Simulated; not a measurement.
Results of PBEsol (PAW) for spinel HgCr2O4.

Run with plane-wave cutoff 520 eV, 8×8×8 k mesh, Fermi–Dirac smearing 0.01 eV, spin-polarised with parallel moments, scalar-relativistic PAW data made under PBE.

Pressure at four volumes; x = ln(V/11.538 Å³). One pressure is withheld.

```
V (Å³/atom)        x  P (GPa)
-----------  -------  -------
11.077       -0.0408     8.01
11.538        0.0000     0.01
11.769        0.0198    -3.34
12.000        0.0393        ?
```

Pass a parabola P(x) through the three rows shown, estimate the bulk modulus and its pressure derivative near zero pressure, and predict the withheld pressure.

Slopes between the rows: (0.01 − (8.01))/(0.0000 − (-0.0408)) = -196.08 and (-3.34 − (0.01))/(0.0198 − (0.0000)) = -169.19 GPa. Their difference over the span 0.0606 is c = 26.89/0.0606 = 443.7 GPa, so P(x) = 8.01 + (-196.08)(x − (-0.0408)) + 443.7 (x − (-0.0408))(x − (0.0000)). At the middle row B = −dP/dx = −[-196.08 + 443.7 × 0.0408] = 178.0 GPa, and B′ = dB/dP = 2c/B = 5.0. At x = 0.0393 the parabola gives -6.30 GPa; the run gives -6.34 GPa. The Birch–Murnaghan fit to the energies at all volumes has B0 = 178 GPa and B′ = 4.7.

Note: the magnetic order was assumed, not searched for or taken from measurement; functionals without U or exact exchange can leave correlated insulators metallic, so the missing gap need not be real.

Spin–orbit coupling is not included; it can open a gap where bands touch, and shift volumes and moduli.
